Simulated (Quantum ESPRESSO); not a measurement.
Input and output of a self-consistent single point for Ba3In2F12 (P4/mbm, 34 atoms in the cell) (Quantum ESPRESSO)

Level of theory: LDA (PZ), GBRV 1.5 ultrasoft (LDA) pseudopotentials (plane waves; Quantum ESPRESSO).

Input as run:

```fortran
&CONTROL
 calculation = 'scf'
 prefix = 'run'
 outdir = './tmp'
 pseudo_dir = './'
 tprnfor = .true.
 tstress = .true.
/
&SYSTEM
 ibrav = 0
 nat = 34
 ntyp = 3
 ecutwfc = 40
 ecutrho = 200
 occupations = 'fixed'
 nbnd = 146
/
&ELECTRONS
 conv_thr = 1.0d-9
 mixing_beta = 0.5
/
ATOMIC_SPECIES
Ba   137.3270  ba_lda_v1.uspp.F.UPF
In   114.8180  in_lda_v1.4.uspp.F.UPF
F     18.9984  f_lda_v1.4.uspp.F.UPF
ATOMIC_POSITIONS {alat}
Ba    0.50000000    0.50000000    0.00000000
Ba    0.00000000    0.00000000    0.00000000
Ba    0.31996000    0.81996000    0.29519697
Ba    0.68004000    0.18004000    0.29519697
Ba    0.18004000    0.31996000    0.29519697
Ba    0.81996000    0.68004000    0.29519697
In    0.13265000    0.63265000    0.00000000
In    0.86735000    0.36735000    0.00000000
In    0.36735000    0.13265000    0.00000000
In    0.63265000    0.86735000    0.00000000
F     0.29313000    0.79313000    0.00000000
F     0.70687000    0.20687000    0.00000000
F     0.20687000    0.29313000    0.00000000
F     0.79313000    0.70687000    0.00000000
F     0.55582000    0.72677000    0.15251056
F     0.44418000    0.27323000    0.43788338
F     0.27323000    0.55582000    0.15251056
F     0.72677000    0.44418000    0.43788338
F     0.44418000    0.27323000    0.15251056
F     0.55582000    0.72677000    0.43788338
F     0.72677000    0.44418000    0.15251056
F     0.27323000    0.55582000    0.43788338
F     0.05582000    0.77323000    0.43788338
F     0.94418000    0.22677000    0.15251056
F     0.77323000    0.94418000    0.43788338
F     0.22677000    0.05582000    0.15251056
F     0.94418000    0.22677000    0.43788338
F     0.05582000    0.77323000    0.15251056
F     0.22677000    0.05582000    0.43788338
F     0.77323000    0.94418000    0.15251056
F     0.50000000    0.00000000    0.45928516
F     0.50000000    0.00000000    0.13110878
F     0.00000000    0.50000000    0.45928516
F     0.00000000    0.50000000    0.13110878
K_POINTS {automatic}
2 2 3  1 1 1
CELL_PARAMETERS {angstrom}
   9.43294900     0.00000000     0.00000000
   0.00000000     9.43294900     0.00000000
   0.00000000     0.00000000     5.56915600
```

Log, with long lists cut:

```
     Message from routine setup:
     using ibrav=0 with symmetry is DISCOURAGED, use correct ibrav instead
     G-vector sticks info
     --------------------
     sticks:   dense  smooth     PW     G-vecs:    dense   smooth      PW
     Sum        5057    4041   1109               159767   114283   16563

     bravais-lattice index     =            0
     lattice parameter (alat)  =      17.8257  a.u.
     unit-cell volume          =    3344.1131 (a.u.)^3
     number of atoms/cell      =           34
     number of atomic types    =            3
     number of electrons       =       280.00
     number of Kohn-Sham states=          146
     kinetic-energy cutoff     =      40.0000  Ry
     charge density cutoff     =     200.0000  Ry
     scf convergence threshold =      1.0E-09
     mixing beta               =       0.5000
     number of iterations used =            8  plain     mixing
     Exchange-correlation=  SLA  PZ   NOGX NOGC
                           (   1   1   0   0   0   0   0)

     crystal axes: (cart. coord. in units of alat)
               a(1) = (   1.000000   0.000000   0.000000 )
               a(2) = (   0.000000   1.000000   0.000000 )
               a(3) = (   0.000000   0.000000   0.590394 )

     reciprocal axes: (cart. coord. in units 2 pi/alat)
               b(1) = (  1.000000  0.000000  0.000000 )
               b(2) = (  0.000000  1.000000  0.000000 )
               b(3) = (  0.000000  0.000000  1.693784 )

     ./ba_lda_v1.uspp.F.UPF
     Pseudo is Ultrasoft + core correction, Zval = 10.0
     Using radial grid of  907 points,  7 beta functions with:
     Q(r) pseudized with  6 coefficients,  rinner =    1.700   1.700   1.700
                                                       1.700   1.700   1.700
                                                       1.700

     ./in_lda_v1.4.uspp.F.UPF
     Pseudo is Ultrasoft + core correction, Zval = 13.0
     Using radial grid of  889 points,  6 beta functions with:
     Q(r) pseudized with  6 coefficients,  rinner =    1.400   1.400   1.400
                                                       1.400   1.400

     ./f_lda_v1.4.uspp.F.UPF
     Pseudo is Ultrasoft, Zval =  7.0
     Using radial grid of  799 points,  4 beta functions with:
     Q(r) pseudized with  8 coefficients,  rinner =    0.950   0.950   0.950

     atomic species   valence    mass     pseudopotential
     Ba               10.00   137.32700     Ba( 1.00)
     In               13.00   114.81800     In( 1.00)
     F                 7.00    18.99840     F ( 1.00)

     16 Sym. Ops., with inversion, found ( 8 have fractional translation)

   Cartesian axes

     site n.     atom                  positions (alat units)
         1        Ba     tau(   1) = (   0.5000000   0.5000000   0.0000000  )
         2        Ba     tau(   2) = (   0.0000000   0.0000000   0.0000000  )
         3        Ba     tau(   3) = (   0.3199600   0.8199600   0.2951970  )
         4        Ba     tau(   4) = (   0.6800400   0.1800400   0.2951970  )
         5        Ba     tau(   5) = (   0.1800400   0.3199600   0.2951970  )
         6        Ba     tau(   6) = (   0.8199600   0.6800400   0.2951970  )
   [... 23 lines left out ...]
        30        F      tau(  30) = (   0.7732300   0.9441800   0.1525106  )
        31        F      tau(  31) = (   0.5000000   0.0000000   0.4592852  )
        32        F      tau(  32) = (   0.5000000   0.0000000   0.1311088  )
        33        F      tau(  33) = (   0.0000000   0.5000000   0.4592852  )
        34        F      tau(  34) = (   0.0000000   0.5000000   0.1311088  )

     number of k points=     2
                       cart. coord. in units 2pi/alat
        k(    1) = (   0.2500000   0.2500000   0.2822974), wk =   1.3333333
        k(    2) = (   0.2500000   0.2500000  -0.8468922), wk =   0.6666667

     Dense  grid:   159767 G-vectors     FFT dimensions: (  90,  90,  48)

     Smooth grid:   114283 G-vectors     FFT dimensions: (  72,  72,  45)

     Initial potential from superposition of free atoms

     starting charge     273.9237, renormalised to     280.0000

     negative rho (up, down):  6.025E-01 0.000E+00

     Self-consistent Calculation

     iteration #  1     ecut=    40.00 Ry     beta= 0.50
     Davidson diagonalization with overlap
     ethr =  1.00E-02,  avg # of iterations =  2.0

     Threshold (ethr) on eigenvalues was too large:
     Diagonalizing with lowered threshold

     Davidson diagonalization with overlap
     ethr =  5.97E-04,  avg # of iterations =  1.0

     negative rho (up, down):  5.704E-01 0.000E+00

     total energy              =   -2123.96843126 Ry
     estimated scf accuracy    <       1.66012738 Ry

     iteration #  2     ecut=    40.00 Ry     beta= 0.50
     Davidson diagonalization with overlap
     ethr =  5.93E-04,  avg # of iterations =  2.0

     negative rho (up, down):  5.617E-01 0.000E+00

     total energy              =   -2124.34492117 Ry
     estimated scf accuracy    <       0.31871237 Ry

     iteration #  3     ecut=    40.00 Ry     beta= 0.50
     Davidson diagonalization with overlap
     ethr =  1.14E-04,  avg # of iterations =  6.5

     negative rho (up, down):  5.535E-01 0.000E+00

     total energy              =   -2124.38359906 Ry
     estimated scf accuracy    <       0.02828928 Ry

   [... 6 blocks of this kind left out ...]

     iteration # 10     ecut=    40.00 Ry     beta= 0.50
     Davidson diagonalization with overlap
     ethr =  2.92E-11,  avg # of iterations =  2.0

     negative rho (up, down):  5.505E-01 0.000E+00

     total energy              =   -2124.38509088 Ry
     estimated scf accuracy    <          5.9E-09 Ry

     iteration # 11     ecut=    40.00 Ry     beta= 0.50
     Davidson diagonalization with overlap
     ethr =  2.12E-12,  avg # of iterations =  2.0

     negative rho (up, down):  5.505E-01 0.000E+00

     End of self-consistent calculation

          k = 0.2500 0.2500 0.2823 ( 14293 PWs)   bands (ev):

   -18.4527 -18.3838 -18.3756 -18.3474 -18.2489 -18.2279 -16.0115 -15.9958
   -15.5807 -15.5793 -15.3950 -15.3933 -15.2834 -15.2378 -15.2148 -15.1838
   -15.1372 -15.1293 -15.0709 -15.0683 -15.0523 -15.0389 -15.0275 -15.0097
   [... 16 lines left out ...]

          k = 0.2500 0.2500-0.8469 ( 14250 PWs)   bands (ev):

   -18.3949 -18.3606 -18.3496 -18.3331 -18.2736 -18.2688 -16.0043 -15.9968
   -15.6039 -15.5843 -15.3067 -15.2921 -15.2606 -15.2145 -15.2077 -15.2033
   -15.1704 -15.1503 -15.1299 -15.1276 -15.0853 -15.0819 -15.0667 -15.0199
   [... 16 lines left out ...]

     highest occupied, lowest unoccupied level (ev):     4.5914   10.0835

!    total energy              =   -2124.38509088 Ry
     estimated scf accuracy    <          8.5E-10 Ry

     The total energy is the sum of the following terms:
     one-electron contribution =    -835.51985061 Ry
     hartree contribution      =     610.75564179 Ry
     xc contribution           =    -536.99921658 Ry
     ewald contribution        =   -1362.62166549 Ry

     convergence has been achieved in  11 iterations

     negative rho (up, down):  5.505E-01 0.000E+00

     Forces acting on atoms (cartesian axes, Ry/au):

     atom    1 type  1   force =     0.00000000    0.00000000    0.00000000
     atom    2 type  1   force =     0.00000000    0.00000000    0.00000000
     atom    3 type  1   force =     0.00014299    0.00014299    0.00000000
     atom    4 type  1   force =    -0.00014299   -0.00014299    0.00000000
     atom    5 type  1   force =    -0.00014299    0.00014299    0.00000000
     atom    6 type  1   force =     0.00014299   -0.00014299    0.00000000
   [... 23 lines left out ...]
     atom   30 type  3   force =     0.00249440    0.00099676    0.00322094
     atom   31 type  3   force =     0.00000000    0.00000000   -0.00389076
     atom   32 type  3   force =     0.00000000    0.00000000    0.00389076
     atom   33 type  3   force =     0.00000000    0.00000000   -0.00389076
     atom   34 type  3   force =     0.00000000    0.00000000    0.00389076

     Total force =     0.018969     Total SCF correction =     0.000030

     negative rho (up, down):  5.505E-01 0.000E+00
          total   stress  (Ry/bohr**3)                   (kbar)     P=      -19.21
  -0.00013327   0.00000000   0.00000000          -19.61        0.00        0.00
   0.00000000  -0.00013327   0.00000000            0.00      -19.61        0.00
   0.00000000   0.00000000  -0.00012519            0.00        0.00      -18.42

   JOB DONE.
```

The run converged in 11 iterations.

The starting cell comes from a database of computed structures (which also holds hypothetical and non-ambient phases and stackings), without a prior relaxation at this level. Its lattice was rescaled by a random factor within 2.5 % of one. The shifted mesh does not hold Γ, so a gap read on it misses any band edge there.

Cost on one core of a shared machine: roughly 5 min.
